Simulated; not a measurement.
A geometry from early in the relaxation of N on the 1x1 (111) surface of fcc Rh, one in a 2x2 cell, started at the site 'bridge Rh-Rh (span 2.7 Å)'.

```
CELL_PARAMETERS angstrom
      5.41644     0.00000     0.00000
     -2.70822     4.69077     0.00000
      0.00000     0.00000    26.00000
ATOMIC_POSITIONS crystal
  Rh 0.16667 0.33333 0.37435
  Rh 0.16667 0.83333 0.37435
  Rh 0.66667 0.33333 0.37435
  Rh 0.66667 0.83333 0.37435
  Rh 0.33333 0.16667 0.45810
  Rh 0.33333 0.66667 0.45810
  Rh 0.83333 0.16667 0.45810
  Rh 0.83333 0.66667 0.45810
  Rh 0.00000 0.00000 0.54190
  Rh 0.00000 0.50000 0.54190
  Rh 0.50000 0.00000 0.54190
  Rh 0.50000 0.50000 0.54190
  Rh 0.16667 0.33333 0.62565
  Rh 0.16667 0.83333 0.62565
  Rh 0.66667 0.33333 0.62565
  Rh 0.66667 0.83333 0.62565
  N  0.16667 0.08333 0.69181
```

Model: 17-atom slab, 6.5 Å thick at the start under the adsorbate (thin: gaps and levels are the slab's own), 6x6x1 mesh, Fermi-Dirac 0.1 eV, dipole correction, one frame; symmetry of the start imposed; no spin, no spin-orbit, no U, no dispersion correction.

Q: Which of the free atoms feel forces over three tenths of the largest in PBE, and what are they? Held atoms (counted from 1): 1, 2, 3, 4, 5, 6, 7, 8.

A: 

```json
[
 {"atom": "N17", "Fx (eV/Å)": "0.02", "Fy": "0.01", "Fz": "-4.75"},
 {"atom": "Rh13", "Fx (eV/Å)": "0.71", "Fy": "-0.97", "Fz": "2.45"},
 {"atom": "Rh14", "Fx (eV/Å)": "-0.49", "Fy": "1.11", "Fz": "2.45"}
]
```
